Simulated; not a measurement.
A periodic cell of PbTe (rock salt) whose third vector is tilted, so that it holds one planar fault; atoms relaxed along the normal.

```yaml
crystal:
  lattice:
    - [6.56932, 0.00000, 0.00000]
    - [0.00000, 4.64521, 0.00000]
    - [0.00000, 1.03227, 13.93563]
  atoms:
    - { symbol: Pb, position: [0.00000, 0.80169, 0.89241] }
    - { symbol: Te, position: [0.50000, 0.79942, 0.90259] }
    - { symbol: Pb, position: [0.50000, 0.47609, 0.10759] }
    - { symbol: Te, position: [0.00000, 0.47835, 0.09741] }
    - { symbol: Pb, position: [0.00000, 0.94460, 0.24931] }
    - { symbol: Te, position: [0.50000, 0.94246, 0.25893] }
    - { symbol: Pb, position: [0.50000, 0.40500, 0.42752] }
    - { symbol: Te, position: [0.00000, 0.40705, 0.41829] }
    - { symbol: Pb, position: [0.00000, 0.87278, 0.57248] }
    - { symbol: Te, position: [0.50000, 0.87073, 0.58171] }
    - { symbol: Pb, position: [0.50000, 0.33318, 0.75069] }
    - { symbol: Te, position: [0.00000, 0.33532, 0.74107] }
```

k-points: Γ-centred 4×6×2 mesh; occupations: Fermi-Dirac, 0.050 eV; spin polarisation not allowed. Scalar-relativistic, no spin-orbit coupling.

Problem. By how much is the crystal slipped, and what fault energy does PBE run with an electronic-structure code give against the unslipped cell?

Solution. On the {110} plane the upper crystal moved by 4/18 of 1/2<110>, a shift of (0.00, 1.03) Å; the fault energy is 245 mJ/m² at the held height of the stack.
